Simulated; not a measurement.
Start from WC (space group P-6m2, No. 187; a = 2.922 Å, c = 2.846 Å; relaxed with 0.1 eV smearing). Axes: x lies along a and z along c of the hexagonal cell.

Computed with plane-wave PAW DFT at the PBE level (unnamed code 420 eV), without spin-orbit coupling.

Strains are applied to the cell and any free atomic positions relax.

One change was made to it. Results:

| quantity | base | after |
|---|---|---|
| energy relative to the base (free energy F) | 0 meV/atom | +19 meV/atom |
| shortest interatomic distance | 4.171 bohr | 4.183 bohr |

**Question.** What was done to the base?
A. uniaxial strain ε_xx = −2.50 %
B. uniaxial strain ε_xx = −0.50 %
C. uniaxial strain ε_xx = −1.00 %
D. uniaxial strain ε_xx = +3.00 %
E. uniaxial strain ε_xx = +2.50 %

**Answer.** D, uniaxial strain ε_xx = +3.00 %. For comparison, the energy relative to the base in the other runs: uniaxial strain ε_xx = −1.00 % gives +2.4 meV/atom; uniaxial strain ε_xx = −2.50 % gives +15 meV/atom; uniaxial strain ε_xx = −0.50 % gives +0.6 meV/atom; uniaxial strain ε_xx = +2.50 % gives +14 meV/atom.

Stability against distortions was not tested. The final runs are not spin-polarised.
